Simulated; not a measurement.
Structures of equal composition on the (0001) surface of wurtzite GaN (Ga plane on top): 2x2 Si adatom at H3; 2x2 Si adatom at T4. The slabs share one bottom face, and each structure is named by its start. These are constructed structures in small cells; real faces may alloy, dewet or reconstruct in larger ones, and not all known structures of the face are among them. Slabs of about 14 Å, Fermi-Dirac smearing of 0.025 eV. Bottom of the slabs: H caps. Relaxed from the named starts with such symmetry as they have, on meshes of like density; energies extrapolated to zero smearing; spin only where a row says so; no spin-orbit coupling, no U. Brackets mark spin-polarised runs, whose order is one that fits the cell. Where a second, spin-polarised start was run, the lower counts.

Computed with PBE (plane waves to 420 eV, PAW).

Problem. Rank these by energy per 1x1 cell (lowest first), as PBE gives it.

Solution. 2x2 Si adatom at H3 (0.000 eV [spin, 1.0 μB a cell], gap 0.26 eV on the mesh), 2x2 Si adatom at T4 (0.075 eV [spin, 0.9 μB a cell], no gap on the mesh)
